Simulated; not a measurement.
Consider MgO in the rock salt structure (space group Fm-3m, No. 225; a = 4.215 Å). Axes: x, y, z lie along the cube axes.

Structures relaxed with plane-wave PAW DFT at the PBEsol level (unnamed code 420 eV), no spin-orbit coupling, earlier PAW set.

Base:

Simulated powder pattern, Cu Kα1, λ = 1.54056 Å (kinematic, ideal powder, no thermal factors, no anomalous dispersion; the 14 strongest lines at most, above 2 %, up to 2θ = 90°):

```tsv
2θ (°)	I/Imax (%)	hkl
36.91	10	(111)
42.88	100	(200)
62.25	56	(220)
74.62	6.9	(311)
78.55	17	(222)
```

Perturbation: tensile biaxial strain of 0.76 % in the plane normal to [111], as in epitaxy on a mismatched substrate; the out-of-plane cell vector and the atoms relax.

Question: How do the reflections move or split?

Answer: 
Simulated powder pattern, Cu Kα1, λ = 1.54056 Å (kinematic, ideal powder, no thermal factors, no anomalous dispersion; the 14 strongest lines at most, above 2 %, up to 2θ = 90°):

| 2θ (°) | I/Imax (%) | hkl |
|---|---|---|
| 36.66 | 7.7 | (1 1 -1) |
| 37.01 | 2.5 | (111) |
| 42.69 | 100 | (200) |
| 61.73 | 28 | (2 0 -2) |
| 62.20 | 28 | (220) |
| 74.20 | 3.5 | (3 1 -1) |
| 77.96 | 13 | (2 2 -2) |
| 78.80 | 4.0 | (222) |

The indices refer to the base's conventional cell; one index is shown for lines that coincide. The space group is now R-3m (No. 166).

Stability against distortions was not tested.
